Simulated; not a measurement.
# Spinel CdAl₂O₄

These are LDA+SOC (plane waves, PAW) values and carry that method's errors.

Run with plane-wave cutoff 520 eV, 8×8×8 k mesh, Fermi–Dirac smearing 0.01 eV, PAW data made under PBE.

Cell (measured lattice):

```cif
data_Al16Cd8O32
_chemical_formula_sum 'Al16 Cd8 O32'
_space_group_name_H-M_alt 'Fd-3m :1'
_space_group_IT_number 227
_space_group_name_Hall 'F 4d 2 3 -1d'
_cell_length_a 8.35500
_cell_length_b 8.35500
_cell_length_c 8.35500
_cell_angle_alpha 90.000
_cell_angle_beta 90.000
_cell_angle_gamma 90.000
loop_
_atom_site_label
_atom_site_type_symbol
_atom_site_symmetry_multiplicity
_atom_site_Wyckoff_symbol
_atom_site_fract_x
_atom_site_fract_y
_atom_site_fract_z
_atom_site_occupancy
Al1 Al 16 c 0.12500 0.12500 0.12500 1
Cd1 Cd 8 b 0.50000 0.50000 0.50000 1
O1 O 32 e 0.35513 0.35513 0.35513 1
```
(The calculation used a cell of 14 atoms; values per cell refer to that cell.)

```yaml
band_gap: 2.80 eV
```

Note: cell and atoms aren't relaxed at this level (largest force component 0.03 eV/Å, pressure -4.2 GPa).

Static lattice: no zero-point or thermal effects.

It cost around 12 core-minutes (rough) of CPU time.
